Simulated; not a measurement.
Start of a relaxation of Si/Si0.625Ge0.375 zinc blende (001) superlattice on Si (the alloy is one fixed pattern in a 16-atom cell, repeated, and so ordered):

```xyz
96
Lattice="7.7381 0.0000 0.0000 0.0000 7.7381 0.0000 0.0000 0.0000 33.3585" Properties=species:S:1:pos:R:3 pbc="T T T"
Si     0.0000     0.0000     0.0000
Si     0.0000     3.8690     0.0000
Si     3.8690     0.0000     0.0000
Si     3.8690     3.8690     0.0000
Si     1.9345     0.0000     1.3668
Si     1.9345     3.8690     1.3668
Si     5.8036     0.0000     1.3668
Si     5.8036     3.8690     1.3668
Si     1.9345     1.9345     2.7337
Si     1.9345     5.8036     2.7337
Si     5.8036     1.9345     2.7337
Si     5.8036     5.8036     2.7337
Si     0.0000     1.9345     4.1005
Si     0.0000     5.8036     4.1005
Si     3.8690     1.9345     4.1005
Si     3.8690     5.8036     4.1005
Si     0.0000     0.0000     5.4673
Si     0.0000     3.8690     5.4673
Si     3.8690     0.0000     5.4673
Si     3.8690     3.8690     5.4673
Si     1.9345     0.0000     6.8342
Si     1.9345     3.8690     6.8342
Si     5.8036     0.0000     6.8342
Si     5.8036     3.8690     6.8342
Si     1.9345     1.9345     8.2010
Si     1.9345     5.8036     8.2010
Si     5.8036     1.9345     8.2010
Si     5.8036     5.8036     8.2010
Si     0.0000     1.9345     9.5679
Si     0.0000     5.8036     9.5679
Si     3.8690     1.9345     9.5679
Si     3.8690     5.8036     9.5679
Si     0.0000     0.0000    10.9347
Si     0.0000     3.8690    10.9347
Si     3.8690     0.0000    10.9347
Si     3.8690     3.8690    10.9347
Si     1.9345     0.0000    12.3015
Si     1.9345     3.8690    12.3015
Si     5.8036     0.0000    12.3015
Si     5.8036     3.8690    12.3015
Si     1.9345     1.9345    13.6684
Si     1.9345     5.8036    13.6684
Si     5.8036     1.9345    13.6684
Si     5.8036     5.8036    13.6684
Si     0.0000     1.9345    15.0352
Si     0.0000     5.8036    15.0352
Si     3.8690     1.9345    15.0352
Si     3.8690     5.8036    15.0352
Si     0.0000     0.0000    16.4020
Si     0.0000     3.8690    16.4020
Ge     3.8690     0.0000    16.4020
Si     3.8690     3.8690    16.4020
Si     1.9345     0.0000    17.8151
Si     1.9345     3.8690    17.8151
Ge     5.8036     0.0000    17.8151
Ge     5.8036     3.8690    17.8151
Si     1.9345     1.9345    19.2281
Ge     1.9345     5.8036    19.2281
Si     5.8036     1.9345    19.2281
Si     5.8036     5.8036    19.2281
Si     0.0000     1.9345    20.6411
Ge     0.0000     5.8036    20.6411
Ge     3.8690     1.9345    20.6411
Si     3.8690     5.8036    20.6411
Si     0.0000     0.0000    22.0542
Si     0.0000     3.8690    22.0542
Ge     3.8690     0.0000    22.0542
Si     3.8690     3.8690    22.0542
Si     1.9345     0.0000    23.4672
Si     1.9345     3.8690    23.4672
Ge     5.8036     0.0000    23.4672
Ge     5.8036     3.8690    23.4672
Si     1.9345     1.9345    24.8803
Ge     1.9345     5.8036    24.8803
Si     5.8036     1.9345    24.8803
Si     5.8036     5.8036    24.8803
Si     0.0000     1.9345    26.2933
Ge     0.0000     5.8036    26.2933
Ge     3.8690     1.9345    26.2933
Si     3.8690     5.8036    26.2933
Si     0.0000     0.0000    27.7063
Si     0.0000     3.8690    27.7063
Ge     3.8690     0.0000    27.7063
Si     3.8690     3.8690    27.7063
Si     1.9345     0.0000    29.1194
Si     1.9345     3.8690    29.1194
Ge     5.8036     0.0000    29.1194
Ge     5.8036     3.8690    29.1194
Si     1.9345     1.9345    30.5324
Ge     1.9345     5.8036    30.5324
Si     5.8036     1.9345    30.5324
Si     5.8036     5.8036    30.5324
Si     0.0000     1.9345    31.9454
Ge     0.0000     5.8036    31.9454
Ge     3.8690     1.9345    31.9454
Si     3.8690     5.8036    31.9454
```

Level of theory: PBE (plane waves to 420 eV, PAW). Scalar-relativistic, without spin–orbit coupling. Its k-point mesh 4×4×1, Fermi–Dirac width 0.01 eV.

Held fixed: cell quantities a, b, angles; free forces relaxed under 0.025 eV/Å.

Q: What does it relax into, and how much energy is released?

A: The energy falls by 0.411 eV, and the end has space group P1.

```xyz
96
Lattice="7.7381 0.0000 0.0000 0.0000 7.7381 0.0000 0.0000 0.0000 33.3040" Properties=species:S:1:pos:R:3 pbc="T T T"
Si     0.0021     0.0341    -0.0203
Si     0.0022     3.8356    -0.0113
Si     3.8681    -0.0224    -0.0227
Si     3.8679     3.8921    -0.0214
Si     1.9358     0.0004     1.3441
Si     1.9366     3.8691     1.3473
Si     5.8032     0.0057     1.3428
Si     5.8025     3.8638     1.3457
Si     1.9412     1.9343     2.7133
Si     1.9304     5.8043     2.7118
Si     5.7977     1.9343     2.7168
Si     5.8084     5.8042     2.7084
Si     0.0010     1.9344     4.0770
Si     0.0004     5.8039     4.0811
Si     3.8687     1.9340     4.0851
Si     3.8693     5.8043     4.0753
Si     0.0003     0.0003     5.4466
Si     0.0003     3.8689     5.4465
Si     3.8693    -0.0009     5.4467
Si     3.8693     3.8702     5.4466
Si     1.9353    -0.0005     6.8136
Si     1.9349     3.8696     6.8145
Si     5.8033    -0.0002     6.8127
Si     5.8036     3.8693     6.8136
Si     1.9354     1.9337     8.1815
Si     1.9347     5.8044     8.1815
Si     5.8031     1.9337     8.1797
Si     5.8038     5.8044     8.1797
Si    -0.0012     1.9330     9.5469
Si    -0.0009     5.8050     9.5459
Si     3.8706     1.9336     9.5494
Si     3.8702     5.8043     9.5484
Si    -0.0017    -0.0013    10.9172
Si    -0.0018     3.8702    10.9078
Si     3.8710    -0.0006    10.9180
Si     3.8710     3.8694    10.9157
Si     1.9348    -0.0010    12.2817
Si     1.9294     3.8696    12.2732
Si     5.8035    -0.0016    12.2902
Si     5.8089     3.8703    12.2818
Si     1.9289     1.9383    13.6421
Si     1.9303     5.7993    13.6443
Si     5.8092     1.9384    13.6502
Si     5.8079     5.7992    13.6595
Si     0.0024     1.9335    15.0256
Si     0.0079     5.8037    15.0270
Si     3.8667     1.9621    14.9957
Si     3.8613     5.7756    15.0116
Si     0.0212    -0.0018    16.3975
Si     0.0210     3.8699    16.3867
Ge     3.8465     0.0090    16.3968
Si     3.8473     3.8590    16.3941
Si     1.9048     0.0273    17.8036
Si     1.9275     3.8403    17.7687
Ge     5.8334    -0.0021    17.8429
Ge     5.8091     3.8693    17.8062
Si     1.8948     1.9436    19.1782
Ge     1.9536     5.7932    19.1803
Si     5.8420     1.9442    19.2400
Si     5.7846     5.7921    19.2513
Si     0.0128     1.9394    20.6235
Ge    -0.0102     5.7989    20.6529
Ge     3.8554     1.9642    20.5814
Si     3.8775     5.7735    20.6261
Si     0.0229     0.0326    22.0316
Si     0.0228     3.8363    22.0295
Ge     3.8451    -0.0141    22.0298
Si     3.8456     3.8804    22.0280
Si     1.9049     0.0293    23.4365
Si     1.9289     3.8398    23.4032
Ge     5.8337     0.0047    23.4750
Ge     5.8079     3.8638    23.4398
Si     1.9004     1.9449    24.8124
Ge     1.9489     5.7935    24.8124
Si     5.8369     1.9455    24.8801
Si     5.7897     5.7924    24.8817
Si     0.0152     1.9417    26.2563
Ge    -0.0091     5.7980    26.2910
Ge     3.8535     1.9652    26.2194
Si     3.8769     5.7742    26.2542
Si     0.0252     0.0349    27.6632
Si     0.0249     3.8355    27.6711
Ge     3.8433    -0.0142    27.6598
Si     3.8438     3.8822    27.6600
Si     1.9060     0.0302    29.0700
Si     1.9351     3.8404    29.0465
Ge     5.8333     0.0070    29.0986
Ge     5.8022     3.8633    29.0735
Si     1.9080     1.9407    30.4538
Ge     1.9543     5.7991    30.4517
Si     5.8302     1.9412    30.5110
Si     5.7849     5.7984    30.5028
Si     0.0113     1.9408    31.8789
Ge    -0.0181     5.7985    31.9099
Ge     3.8576     1.9350    31.8766
Si     3.8862     5.8039    31.8933
```
